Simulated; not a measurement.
Consider ZrSiO$_{4}$ (space group I4_1/amd, No. 141; a = 6.616 Å, c = 5.977 Å).

All numbers come from PBEsol/PAW, scalar-relativistic without spin-orbit coupling.

Before the change:

Pressure: 0.00 GPa

Modification: an isotropic linear strain of +4.55 %; the atoms relax in the strained cell.

### Question
How does this affect the pressure?

### Answer
The pressure (mean of the normal stresses, compression positive) goes from zero to -21.94 GPa.

### Question
Estimate the effect on the energy relative to the base.

### Answer
The energy increases by 121 meV/atom.

Whether these cells are dynamically stable was not tested.
